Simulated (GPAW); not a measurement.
A self-consistent single point of black phosphorus with displaced atoms (P1, 4 atoms in the cell) with GPAW.

Level of theory: PBE, GPAW PAW datasets PBE (gpaw-data 1.0.1) (plane waves; GPAW).

The change in words: lattice scaled by 0.98. Reference geometry:
```yaml
crystal:
  lattice:
    - [1.65500, -5.24000, 0.00000]
    - [1.65500, 5.24000, 0.00000]
    - [0.00000, 0.00000, 4.38000]
  atoms:
    - { symbol: P, position: [0.09899, 0.89867, 0.91784] }
    - { symbol: P, position: [0.39616, 0.60133, 0.41118] }
    - { symbol: P, position: [0.59473, 0.38986, 0.58512] }
    - { symbol: P, position: [0.91013, 0.11014, 0.08587] }
```

Reference input (self-consistent single point, DFT PBE, plane waves, GPAW PAW datasets PBE (gpaw-data 1.0.1)): mode = pw; ecut = 600 eV; xc = PBE; kpts = 5 5 4; mesh shift (steps) = 0 0 0; occupations.name = fermi-dirac; occupations.width = 0.02 eV; nbands = -6; convergence.forces = 0.001 eV/Å; convergence.bands = -4; symmetry.symmorphic = false; symmetry.tolerance = 0.0005. This run's input differs from it in these lines:

```diff
@@ -5,5 +5,5 @@
 atoms = Atoms(['P', 'P', 'P', 'P'],
-              cell=[[1.655000, -5.240000, 0.000000],
-                    [1.655000, 5.240000, 0.000000],
-                    [0.000000, 0.000000, 4.380000]],
+              cell=[[1.621900, -5.135200, 0.000000],
+                    [1.621900, 5.135200, 0.000000],
+                    [0.000000, 0.000000, 4.292400]],
               scaled_positions=[[0.098985, 0.898672, 0.917837],
```

The program printed (abridged):

```
     iter     time        total  log10-change:
                         energy   eigst   dens  force
iter:   1 --:--:--   -21.058796   +0.55
iter:   2 --:--:--   -21.135011   -0.80  -0.99
iter:   3 --:--:--   -21.077909   -1.65  -1.01
iter:   4 --:--:--   -21.032682   -1.84  -1.12
iter:   5 --:--:--   -21.024258   -2.83  -1.82
iter:   6 --:--:--   -21.021425   -3.41  -2.03
iter:   7 --:--:--   -21.021216c  -3.81  -2.29
iter:   8 --:--:--   -21.020324c  -3.97  -2.35
iter:   9 --:--:--   -21.020272c  -4.62  -2.90
iter:  10 --:--:--   -21.020204c  -5.15  -2.92
iter:  11 --:--:--   -21.020202c  -6.56  -3.59
iter:  12 --:--:--   -21.020203c  -6.22  -3.66
iter:  13 --:--:--   -21.020201c  -6.70  -3.72
iter:  14 --:--:--   -21.020201c  -7.71c -4.04c
iter:  15 --:--:--   -21.020201c  -7.70c -4.24c -2.36
iter:  16 --:--:--   -21.020201c  -8.75c -4.45c -3.29c
Converged after 16 iterations.

Dipole moment: (-0.101201, 0.106333, 0.018525) |e|*Ang

Energy contributions relative to reference atoms: (reference = -37211.654635)

Kinetic:        +37.024066
Potential:      -32.428593
External:        +0.000000
XC:             -25.494282
Entropy (-ST):   -0.000079
Local:           -0.121352
SIC:             +0.000000
--------------------------
Free energy:    -21.020240
Extrapolated:   -21.020201

Showing only first 2 kpts
 Kpt  Band  Eigenvalues  Occupancy
  0     8      4.49549    2.00000
  0     9      5.97513    2.00000
  0    10      7.87486    0.00000
  0    11      8.27285    0.00000

  1     8      4.37683    2.00000
  1     9      6.31433    2.00000
  1    10      8.44184    0.00000
  1    11      8.81929    0.00000

Fermi level: 7.58196

Gap: 0.195 eV
Transition (v -> c):
   [... lines left out ...]
Energy (eV): -21.020201

Forces in eV/Ang:
  0 P    -0.23346   -0.76224    0.67810
  1 P     0.49330    0.22067    1.24351
  2 P     0.35124   -0.21652   -0.76612
  3 P    -0.61115    0.75922   -1.15553

Stress tensor:
    -0.079302     0.003176    -0.004560
     0.003176    -0.045798    -0.003650
    -0.004560    -0.003650    -0.063533
Stress (GPa, Voigt): [-12.7056  -7.3377 -10.1791  -0.5848  -0.7306   0.5089]
```

The run converged in 16 iterations. GPAW prints stress with tension positive. Against the reference run the free energy goes up by 48.2 meV/atom, the pressure goes from 4.01 to 10.07 GPa, the largest force goes from 0.999 to 1.512 eV/Å and the gap on the mesh goes from 0.173 to 0.195 eV. This mesh misses the zone-boundary point Z at (0.5, -0.5, 0), where black phosphorus has its smallest gap, so neither the true gap nor its trend under compression can be read from these two values.

The starting cell has typed, rounded lattice constants, without a prior relaxation at this level. Its atoms were displaced at random from the sites of space group no. 64. For this run, on top of that: lattice scaled by 0.98. With a pressure of about 10 GPa the cell is away from its equilibrium volume at this level. Forces in this geometry exceed 1 eV/Å.
